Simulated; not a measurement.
InP (R3m), PBE with spin-orbit coupling, rigid bands: Condition of this run: uniaxial stress along [111] of 3 GPa (compression positive) (the target of the relaxation). band gap 0.58 eV, N_c = 4.18e17 cm⁻³ and N_v = 8.69e18 cm⁻³ at 300 K, conductivity masses of 0.0693 mₑ (electrons) and 0.295 mₑ (holes), both from the conductivity averaged over directions. Take k_BT = 0.02585 eV.

Task: What thermal injection velocity √(2k_BT/πm) limits a ballistic channel?

Result: 2.04e7 cm/s for electrons and 9.91e6 cm/s for holes, a ratio of √(m_h/m_e) = 2.06, for dilute carriers and the averaged masses. Under this stress holes are much lighter along [111] than across it, so their real limit depends on the channel's direction.

Task: What built-in voltage has an abrupt junction with N_A = 1e17 and N_D = 1e17 cm⁻³, all dopants ionised?

Result: V_bi = E_g/e − (k_BT/e) ln(N_c N_v/(N_A N_D)) = 0.58 − 0.02585 × 5.90 = 0.43 V. It follows the computed gap one for one.

Task: Find the intrinsic carrier density and the intrinsic Fermi level.

Result: n_i = √(N_c N_v) exp(−E_g/2k_BT) = 1.91e18 × exp(−11.22) = 2.6e13 cm⁻³. The level lies (k_BT/2) ln(N_v/N_c) = 39 meV from mid-gap (positive towards the conduction band). Each 0.1 eV added to the gap lowers n_i by a factor of 6.9.

Rigid, parabolic bands with the computed gap, which PBE puts well too low for InP, so that n_i comes out far too high and V_bi too low; masses take one relaxation time for all states. Geometry: cell and atoms relaxed with PBEsol.
